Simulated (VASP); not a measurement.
# BAs: energy against the displacement of an atom

BAs (zinc blende, F-43m, 13.332 Å³/atom and stress up to 0.01 GPa in the relaxed cell, cube axes along x, y and z) under a displacement u of the As atom at (1.186, 1.186, 1.186) Å, one of 2 in the cell, and of all its periodic images, along (0, 0, 1). LDA in VASP (plane waves, PAW), 600 eV, 12×12×12 Γ-centred mesh, Gaussian smearing 0.05 eV; the cell and the other atoms are held.

Here q stands for square of the displacement and y for E less E0.

| square of the displacement (Å²) | E less E0 (meV/cell) |
|---|---|
| 0.0000 | 0.0 |
| 0.0004 | 3.4 |
| 0.0016 | 13.6 |
| 0.0049 | 41.6 |
| 0.0324 | ? |

Fit y against q with a straight line, and predict the withheld value at q = 0.0324.

Means: q 0.0017250, y 14.65. About the means, the sum of products is 0.12588 and the sum of squares of q is 1.4827e-5; the slope is their ratio. Least squares gives y = 0.01 + 8489·q. Residuals (row less fit): -0.01, -0.01, 0.01, -0.01; standard error 0.01 (degrees of freedom: 2). The runs give the same energy for u and −u. Twice the slope is the force constant of this zone-centre displacement, 16.98 ± 0.01 eV/Å². At the withheld row, y = 0.01 + 8489 × 0.0324 = 275.05 meV/cell. The calculation gives 270.0 meV/cell, 5.05 meV/cell below the prediction (1.9 % of the range of y in the table). The row lies outside the fitted rows, so this is an extrapolation. The scatter of the fitted rows lies at the last printed digit.

A polynomial of degree 2 through the 6 other runs of the series gives 270.4 there, so most of the miss is curvature that the fit leaves out. This level leaves no gap over 0.05 eV at displacement 0.180 Å. Rows are the converged runs of the series near zero and its far end, less any whose ions stayed unrelaxed beside relaxed ones; series whose fitted rows scatter by over a few per cent of the range, as at a crossing or softening among them, aren't shown in this form. Most that stay on the fit to the last digits aren't either.
